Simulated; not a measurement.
## ZnS, response to strain

The parent structure is ZnS in the zinc blende structure (space group F-43m, No. 216).

```
CELL_PARAMETERS angstrom
      0.00000     2.72172     2.72172
      2.72172     0.00000     2.72172
      2.72172     2.72172     0.00000
ATOMIC_POSITIONS crystal
  Zn 0.00000 0.00000 0.00000
  S  0.25000 0.25000 0.25000
```

Cartesian axes are those of the cell as printed.

Strains are applied to the cell and any free atomic positions relax.

Method: PBE, no SOC.

Notes on the quantities. energy relative to the base: free energy F.

```tsv
variant	volume per atom	energy relative to the base	band gap
base	20.16 Å³	0 meV/atom	2.02 eV
uniaxial strain ε_zz = −3.00 %	19.56 Å³	+5.6 meV/atom	2.08 eV
uniaxial strain ε_zz = −2.50 %	19.66 Å³	+3.9 meV/atom	2.07 eV
uniaxial strain ε_zz = −1.50 %	19.86 Å³	+1.4 meV/atom	2.05 eV
uniaxial strain ε_zz = −1.00 %	19.96 Å³	+0.6 meV/atom	2.04 eV
uniaxial strain ε_zz = +0.50 %	20.26 Å³	+0.1 meV/atom	1.99 eV
uniaxial strain ε_zz = +1.00 %	20.36 Å³	+0.6 meV/atom	1.96 eV
uniaxial strain ε_zz = +2.00 %	20.57 Å³	+2.4 meV/atom	[?]
uniaxial strain ε_zz = +2.50 %	20.67 Å³	[?]	1.88 eV
uniaxial strain ε_zz = +3.00 %	20.77 Å³	+5.3 meV/atom	1.85 eV
```

Q: Some entries are withheld; estimate them.

A: 
- uniaxial strain ε_zz = +2.00 %, band gap: 1.91 eV
- uniaxial strain ε_zz = +2.50 %, energy relative to the base: +3.7 meV/atom

No phonon test of stability was made.
